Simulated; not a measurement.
Start from PbTe in the rock salt structure (space group Fm-3m, No. 225; a = 6.5694 Å).

The other end (x = 1) is PbS in the rock salt structure (space group Fm-3m, No. 225): 27.12 Å³/atom, gap 0.50 eV.

Level of theory: PBE (PAW, no spin-orbit coupling), earlier PAW set.

For the base:

The volume per atom comes out as 35.44 Å³.

The change: S replaces 75.0 % of the Te, ordered in a cell of 8 atoms (starting symmetry I4/mmm) and fully relaxed.

Tabulated Pauling electronegativity and covalent radius: Te 2.10, 1.38 Å; S 2.58, 1.05 Å.

Starting cell:

```xyz
8
Lattice="0.0000 -6.1588 0.0000 0.0000 0.0000 -6.1588 6.1588 3.0794 3.0794" Properties=species:S:1:pos:R:3 pbc="T T T"
S      0.0000     0.0000     0.0000
S      0.0000    -3.0794    -3.0794
S      3.0794    -3.0794     0.0000
Te     3.0794     0.0000    -3.0794
Pb     3.0794    -3.0794    -3.0794
Pb     3.0794     0.0000     0.0000
Pb     0.0000    -3.0794    -6.1588
Pb     0.0000    -6.1588    -3.0794
```

Question: What happens to the volume per atom and mean first-shell distances?

Answer: The volume per atom falls by 6.03 Å³, from 35.44 Å³ to 29.41 Å³; the mean first-shell distances is Te–Pb 3.141 Å (end compound 3.285 Å), S–Pb 3.071 Å (end compound 3.005 Å).

Each cell is one ordered arrangement of few atoms, which overstates ordering effects compared with a random alloy. Spin-orbit coupling, missing from the scalar runs, can matter with Pb and Te. No phonon test of stability was made.
